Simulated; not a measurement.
Band offsets of ZnSe less BeTe at a (001) junction, both in the zinc blende type on the lattice of GaAs, from a 6/6 superlattice relaxed at PBE. Its two unmixed interfaces differ, one with Zn–Te bonds and one with Be–Se bonds, and the offsets are a mean over both. Every level ran on that geometry; hybrids on coarser meshes.

Values marked by level come from PBE (plane waves to 420 eV, PAW); r2SCAN (plane waves to 500 eV, PAW); HSE06 (plane waves to 420 eV, PAW). Geometries and values that name no level are of the first. No spin–orbit coupling; with elements this heavy it can move edges by tenths of an eV. Its k-point mesh 6×6×1, Fermi–Dirac width 0.01 eV. HSE06 ran on meshes of its own (5×5×4, 4×4×1); its edges and gaps are taken over the mesh and over extra points off it, mostly where PBE has its edges.

```
level                     valence offset (eV)  conduction offset (eV)  alignment
------------------------  -------------------  ----------------------  ---------
PBE                                     -0.55                   -1.29    type II
r2SCAN                                  -0.63                   -1.16    type II
HSE06 edges, PBE line-up                    ?                       ?          ?
HSE06                                       ?                       ?          –
```

Fill in the missing entries.


- HSE06 edges, PBE line-up, valence offset (eV): -0.73
- HSE06 edges, PBE line-up, conduction offset (eV): -1.04
- HSE06 edges, PBE line-up, alignment: type II
- HSE06, valence offset (eV): -0.77
- HSE06, conduction offset (eV): -1.08

Against the last row, PBE's valence offset differs by +0.22 eV and its conduction offset by -0.21 eV (PBE less that row).
